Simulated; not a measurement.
Consider Lu in the hcp (Mg type) structure (space group P6_3/mmc, No. 194; a = 3.443 Å, c = 5.367 Å; relaxed with 0.1 eV smearing). Axes: x lies along a and z along c of the hexagonal cell.

The values are results of plane-wave PAW DFT at the PBEsol level (unnamed code 420 eV), without spin-orbit coupling, not measurements.

Strains are applied to the cell and any free atomic positions relax.

One change was made to it. Results:

The energy increases by 3.6 meV/atom; the pressure (mean of the normal stresses, compression positive) goes from zero to 1.0 GPa; the shortest interatomic distance decreases by 0.043 Å, from 3.340 Å to 3.297 Å.

Problem. Which change produced these results?
A) uniaxial strain ε_zz = −1.00 %
B) uniaxial strain ε_zz = −3.00 %
C) uniaxial strain ε_zz = −2.50 %
D) uniaxial strain ε_zz = −2.00 %

Solution. D, uniaxial strain ε_zz = −2.00 %. For comparison, the energy relative to the base in the other runs: uniaxial strain ε_zz = −2.50 % gives +5.6 meV/atom; uniaxial strain ε_zz = −3.00 % gives +8.1 meV/atom; uniaxial strain ε_zz = −1.00 % gives +0.9 meV/atom.

Stability against distortions was not tested.
